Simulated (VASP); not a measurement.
**BAs: stress against strain**

BAs (zinc blende, F-43m, 13.332 Å³/atom and stress up to 0.01 GPa in the relaxed cell, cube axes along x, y and z) under an equal strain ε along x and y, with z held. LDA in VASP (plane waves, PAW), 600 eV, 12×12×12 Γ-centred mesh, Gaussian smearing 0.05 eV; ions are relaxed, or left where forces stay under 0.02 eV/Å, within the symmetry of each cell. Stress is positive for a compressed cell.

Here s stands for strain and y for stress xx.

```
strain (%)  stress xx (GPa)
----------  ---------------
-1.50                  5.85
-1.00                  3.81
-0.50                  1.86
0.00                  -0.01
0.50                  -1.80
1.00                  -3.51
1.50                  -5.14
3.00                      ?
```

The 7 complete rows are fitted with a straight line, y against s. Means: s 0, y 0.151. About the means, the sum of products is -25.635 and the sum of squares of s is 7.0000; the slope is their ratio. Least squares gives y = 0.151 - 3.6621·s. Residuals (row less fit): 0.206, -0.003, -0.122, -0.161, -0.120, 0.001, 0.202; standard error 0.166 (degrees of freedom: 5). The slope gives the elastic constants C11 + C12 = 366 ± 6 GPa (± standard error of the fit, which holds the terms cut off).

### Question
Estimate the missing y (s = 3.00); what did the run itself give?

### Answer
y = 0.151 - 3.6621 × 3.0 = -10.835 GPa. The calculation gives -9.63 GPa, 1.205 GPa above the prediction (7.8 % of the range of y in the table). The row lies outside the fitted rows, so this is an extrapolation. From the scatter of the fitted rows alone, a prediction at this place has a standard error of 0.259 GPa, so the miss is 4.7 times that.

A polynomial of degree 2 through the 12 other runs of the series gives -9.56 there, so most of the miss is curvature that the fit leaves out. Rows are the converged runs of the series near zero and its far end, less any whose ions stayed unrelaxed beside relaxed ones; series whose fitted rows scatter by over a few per cent of the range, as at a crossing or softening among them, aren't shown in this form. Most that stay on the fit to the last digits aren't either.
